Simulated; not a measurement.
BP (I-4m2), PBE with spin-orbit coupling, rigid bands run with an electronic-structure code: Condition of this run: biaxial stress in (001) of 12 GPa (compression positive) (the target of the relaxation). band gap 0.83 eV, N_c = 2.86e19 cm⁻³ and N_v = 1.31e19 cm⁻³ at 300 K, conductivity masses along z (a = (0.00, 2.20, 2.29) Å; b = (2.20, 0.00, 2.29) Å; c = (2.20, 2.20, 0.00) Å) of 0.245 mₑ (electrons) and 0.269 mₑ (holes). Take k_BT = 0.02585 eV.

What built-in voltage has an abrupt junction with N_A = 1e17 and N_D = 1e17 cm⁻³, all dopants ionised?

V_bi = E_g/e − (k_BT/e) ln(N_c N_v/(N_A N_D)) = 0.83 − 0.02585 × 10.53 = 0.56 V. It follows the computed gap one for one.

A film of it is 5 nm thick, with its normal along the direction named. Estimate the confinement energies in an infinite well.

ħ²π²/(2m t²) = 0.376 eV·nm²/(m/mₑ × t²) gives 61.4 meV for electrons and 55.9 meV for holes, so the gap would widen to about 0.95 eV. Finite barriers and nonparabolic bands lower this, and with several valleys or bands the heaviest mass along the normal sets the lowest level, not this average.

What thermal injection velocity √(2k_BT/πm) limits a ballistic channel along the direction named?

1.09e7 cm/s for electrons and 1.04e7 cm/s for holes, a ratio of √(m_h/m_e) = 1.05, for dilute carriers.

Rigid, parabolic bands with the computed gap; masses take one relaxation time for all states. Geometry: cell and atoms relaxed with PBEsol.
